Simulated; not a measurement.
BaNi2As2: element substitutions

Base system: BaNi$_{2}$As$_{2}$ (space group I4/mmm, No. 139; a = 4.0553 Å, c = 11.7136 Å; non-magnetic; a cell from a computed database, its experimental status unchecked).

Each row replaces one element on all its sites; cell and atoms are relaxed.

Computed with PBEsol (PAW, no spin-orbit coupling).

```tsv
case	shortest interatomic distance	c/a ratio	density
base	233.0 pm	2.888	6.97 g/cm³
Ni → Zn	___	3.266	6.27 g/cm³
Ba → Sr	234.8 pm	2.465	___
Ba → Ca	233.1 pm	2.445	6.39 g/cm³
```

What belongs in the blanks?


- Ni → Zn, shortest interatomic distance: 254.9 pm
- Ba → Sr, density: 6.88 g/cm³

Stability against distortions was not tested. For SrNi2As2 and CaNi2As2 in this form, whether it has been made was not checked. Starting moments died away, wholly or in part, for the base, Ba → Sr and Ba → Ca; another magnetic solution may exist. The final runs are not spin-polarised.
